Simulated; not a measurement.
Start from CdGeAs2 in the chalcopyrite structure (space group I-42d, No. 122; a = 6.048 Å, c = 11.488 Å). Axes: x, y, z lie along a, b, c of the conventional cell.

Calculations: PBE/PAW, without spin-orbit coupling.

For the base:

The shortest interatomic distance is 2.484 Å and the pressure is -0.01 GPa.

Modification: the cell is stretched by 3.00 % along x with no lateral relaxation, atoms relaxed at fixed cell.

Problem. What does the calculation give for the shortest interatomic distance after the change?

Solution. The shortest interatomic distance increases by 0.0174 Å to 2.502 Å.

Problem. What happens to the pressure?

Solution. The pressure (mean of the normal stresses, compression positive) shrinks by 1.477 GPa, from -0.01 GPa to -1.48 GPa.

Problem. What happens to the largest internal atomic displacement?

Solution. The largest internal atomic displacement comes out as 0.016 Å.

The cells carry an imposed strain or load. Stability against distortions was not tested.
